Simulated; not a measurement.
## What biaxial strain +1.00 %, plane normal [001], relaxed out of plane does to RbBr

Start from RbBr in the rock salt structure (space group Fm-3m, No. 225; a = 6.843 Å). Axes: x, y, z lie along the cube axes.

It is then changed as follows: biaxial strain +1.00 %, plane normal [001], relaxed out of plane (Cartesian); in-plane vectors clamped, the third vector and the atoms free.

All numbers come from PBEsol, spin-orbit coupling left out. k-mesh 8×8×8 (Γ-centred); smearing 0.05 eV (Fermi–Dirac).

```csv
quantity,base,changed,shift
space group,Fm-3m (No. 225),I4/mmm (No. 139),–
shortest interatomic distance,342.2 pm,341.4 pm,-0.8 pm
energy relative to the base (free energy F),0 meV/atom,+0.8 meV/atom,+0.8 meV/atom
band gap,4.22 eV,4.18 eV,-0.049 eV
gap character,direct at Γ,direct at Γ,–
electron mass,0.36 mₑ (at Γ),0.37 mₑ (at Γ),–
"valence-band top at Γ (three highest levels, from the VBM)","0.00, 0.00, 0.00 eV","0.00, -0.01, -0.01 eV",–
"valley order (the lowest conduction-band minima on the path, energy above the VBM, named in the base's zone)",Γ 4.22 eV; X along ⟨100⟩ 5.50 eV,Γ 4.18 eV; X along [001] 5.50 eV; X along [100] 5.51 eV,–
out-of-plane strain,–,-0.23 %,–
ratio −ε⊥/ε∥,–,0.23,–
mean in-plane stress (compression positive),–,-0.3 GPa,–
```

Effective masses come from finite differences of ±0.01 Å⁻¹. No phonon test of stability was made. Labels are those of the standard path for the cell's own space group.
